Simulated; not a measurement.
A computed series for TiC: response to strain

Consider TiC in the rock salt structure (space group Fm-3m, No. 225; a = 4.333 Å; relaxed with 0.1 eV smearing). Axes: x, y, z lie along the cube axes.

Strains are applied to the cell and any free atomic positions relax; under biaxial strain the out-of-plane vector relaxes too; under stress the whole cell relaxes.

Levels (PAW, earlier PAW set): PBE (420 eV, without spin-orbit coupling); r2SCAN (500 eV, no SOC).

The base cell above is that of PBE; each level relaxes its own structures.

Notes on the quantities. energy relative to the base: free energy F.

```json
[
 {"case": "biaxial strain −1.24 %, plane normal [001], relaxed out of plane", "energy relative to the base, PBE": "+5.8 meV/atom", "energy relative to the base, r2SCAN": "+6.0 meV/atom"},
 {"case": "biaxial strain −0.84 %, plane normal [001], relaxed out of plane", "energy relative to the base, PBE": "+2.6 meV/atom", "energy relative to the base, r2SCAN": "+2.7 meV/atom"},
 {"case": "biaxial strain +0.84 %, plane normal [001], relaxed out of plane", "energy relative to the base, PBE": "+2.5 meV/atom", "energy relative to the base, r2SCAN": "+2.6 meV/atom"},
 {"case": "biaxial strain −2.13 %, plane normal [111], relaxed out of plane", "energy relative to the base, PBE": "+16 meV/atom", "energy relative to the base, r2SCAN": "+17 meV/atom"},
 {"case": "isotropic strain −2.38 %", "energy relative to the base, PBE": "+44 meV/atom", "energy relative to the base, r2SCAN": "+45 meV/atom"},
 {"case": "isotropic strain +5.97 %", "energy relative to the base, PBE": "+0.213 eV/atom", "energy relative to the base, r2SCAN": "+0.224 eV/atom"},
 {"case": "uniaxial strain ε_yy = −3.76 %", "energy relative to the base, PBE": "+26 meV/atom", "energy relative to the base, r2SCAN": "+27 meV/atom"},
 {"case": "uniaxial strain ε_zz = −2.15 %", "energy relative to the base, PBE": "+8.1 meV/atom", "energy relative to the base, r2SCAN": "+8.4 meV/atom"},
 {"case": "uniaxial strain ε_zz = +4.70 %", "energy relative to the base, PBE": "+30 meV/atom", "energy relative to the base, r2SCAN": "+31 meV/atom"},
 {"case": "uniaxial stress, 3 GPa tension along x", "energy relative to the base, PBE": "+0.7 meV/atom", "energy relative to the base, r2SCAN": "+0.6 meV/atom"},
 {"case": "uniaxial stress, 2 GPa compression along x", "energy relative to the base, PBE": "+0.3 meV/atom", "energy relative to the base, r2SCAN": "+0.3 meV/atom"},
 {"case": "tensor shear ε_xz = −1.91 %", "energy relative to the base, PBE": "+7.8 meV/atom", "energy relative to the base, r2SCAN": "+8.7 meV/atom"}
]
```

The two levels differ by at most about 10 meV/atom. Near ties aside, they put the cases in the same order.

Beyond what the load breaks, stability against distortions was not tested. The final runs are not spin-polarised.
